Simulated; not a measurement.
Li2O2 (P6₃/mmc, No. 194), treated with PBE (PAW).

Run with plane-wave cutoff 520 eV, scalar-relativistic PAW data made under PBE.

Computed at the level's own relaxed cell.

Q: Give the computed lattice parameter a and lattice parameter c.

A: 
* **lattice parameter a**: 3.161 Å
* **lattice parameter c**: 7.690 Å

Note: the relaxation could not lower the start's symmetry, so the cell can be a saddle point above a distorted one.

The computed numbers hold no vibrational or temperature effects.

Computing time: roughly 50 core-seconds.

The program is a first-principles code.
